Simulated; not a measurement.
A structure of fcc Au (1 1 1) on rock-salt MgO (1 1 1) (film strained to the substrate, started from cuts of the bulks and a machine-learned relaxation; slabs Mg5O6 and Au4, which can lie off the formulas) off equilibrium:

```
CELL_PARAMETERS angstrom
      3.00776     0.00000     0.00472
      1.50388     2.60480     0.06521
      0.16251    -0.07646    23.18039
ATOMIC_POSITIONS crystal
  Mg 0.53857 0.31673 0.09180
  Mg 0.87221 0.63106 0.19892
  Mg 0.20969 0.94438 0.30521
  Mg 0.54472 0.25742 0.41150
  Mg 0.87364 0.57295 0.51885
  O  0.86939 0.65869 0.04533
  O  0.20309 0.97405 0.14617
  O  0.54135 0.28776 0.25205
  O  0.87759 0.60152 0.35810
  O  0.21023 0.91484 0.46392
  O  0.53903 0.23258 0.56409
  Au 0.51266 0.23355 0.65419
  Au 0.98958 0.27672 0.75276
  Au 0.32996 0.61971 0.85667
  Au 0.70309 0.66691 0.95811
```

The numbers are results of PBE (plane waves to 420 eV, PAW), not measurements. Scalar-relativistic, without spin–orbit coupling; the runs are not spin-polarised. Its k-point mesh 12×12×1, Fermi–Dirac width 0.05 eV.

Question: What forces act on the atoms (eV/Å, in the order given), and what is the pressure?

Answer: 
| atom | Fx | Fy | Fz |
|---|---|---|---|
| Mg1 | -0.058 | 0.001 | -0.258 |
| Mg2 | 0.000 | -0.001 | -0.009 |
| Mg3 | -0.004 | 0.003 | -0.004 |
| Mg4 | -0.012 | 0.011 | 0.002 |
| Mg5 | -0.003 | 0.019 | 0.128 |
| O6 | -0.073 | 0.001 | -0.139 |
| O7 | 0.018 | -0.007 | 0.080 |
| O8 | -0.008 | -0.001 | 0.010 |
| O9 | -0.015 | -0.007 | -0.010 |
| O10 | -0.006 | 0.014 | -0.068 |
| O11 | 0.015 | -0.034 | 0.436 |
| Au12 | 0.029 | -0.059 | -0.943 |
| Au13 | 0.014 | 0.147 | 0.570 |
| Au14 | -0.301 | -0.141 | -0.456 |
| Au15 | 0.405 | 0.053 | 0.661 |

Pressure: 0.33 GPa.
